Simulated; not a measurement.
Take YN in the rock salt structure (space group Fm-3m, No. 225; a = 4.896 Å) as the base. Axes: x, y, z lie along the cube axes.

Level of theory: r2SCAN, PAW, cutoff 500 eV, scalar-relativistic without spin-orbit coupling.

A first run, uniaxial strain ε_zz = −1.10 %, gives secant values C11 ≈ 360 GPa and C12 ≈ 88 GPa from its stress. A second run applies biaxial strain −2.59 %, plane normal [001], relaxed out of plane.

What does linear elasticity predict for −ε⊥/ε∥ in the second run, and what does the run give?

Linear elasticity: 2 C12/C11 = 0.49. The run gives 0.54; any difference comes from nonlinear terms at these strains and numerical noise.

Stability against distortions was not tested.
